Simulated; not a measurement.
**BeTe, carrier doping**

The reference is BeTe in the zinc blende structure (space group F-43m, No. 216; a = 5.6570 Å).

Carriers are added at fixed cell with a uniform background; the Fermi–Dirac width is that of 300 K.

Calculations: Kohn–Sham DFT with the r2SCAN functional, run with PAW and 500 eV plane waves, spin-orbit coupling left out.

Notes on the quantities. Fermi level from band edge: Fermi level relative to the doped band's edge (positive inside the band; to 0.05 eV).

```
change                    Fermi level from band edge  gap between the host's bands
------------------------  --------------------------  ----------------------------
undoped                                            –                       2.38 eV
electrons 1.0×10^21 cm⁻³                    +0.30 eV                       2.36 eV
electrons 1.5×10^21 cm⁻³                    +0.40 eV                       2.35 eV
electrons 7.0×10^21 cm⁻³                    +0.95 eV                       2.27 eV
electrons 1.0×10^22 cm⁻³                    +1.10 eV                       2.23 eV
holes 1.0×10^21 cm⁻³                        +0.25 eV                       2.40 eV
holes 1.5×10^21 cm⁻³                        +0.35 eV                       2.42 eV
holes 7.0×10^21 cm⁻³                        +0.80 eV                       2.58 eV
holes 1.0×10^22 cm⁻³                        +0.95 eV                       2.66 eV
```

Carriers are added with a uniform compensating background; total energy and stress of such cells depend on the potential's zero and are not compared; many-body gap narrowing is missing at this level. Spin-orbit coupling, missing from the scalar runs, can matter with Te. No phonon test of stability was made.
